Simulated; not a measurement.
# CsCl-type NaI (model structure): properties by level of theory

```csv
level (code),equilibrium lattice constant a (Å),enthalpy of formation (eV/atom)
LDA,…,-1.124
PBE-D4,…,…
rVV10,…,-1.145
```

PBE-D4: a distance in a relaxed geometry lies near a switch of the dispersion term, which can move the cell.

Question: Some entries are withheld; supply them.

Answer: 
- LDA, equilibrium lattice constant a (Å): 3.912
- PBE-D4, equilibrium lattice constant a (Å): 4.001
- PBE-D4, enthalpy of formation (eV/atom): -1.116
- rVV10, equilibrium lattice constant a (Å): 4.024

The program's density-functional and Hartree–Fock values are scalar-relativistic unless marked +SOC, with PAW data made under PBE.

Static lattice: no zero-point or thermal effects.

A model structure was made by putting elements into a prototype or built by hand; it is no filed structure, need not be a known phase, and can be a saddle point held by its symmetry.
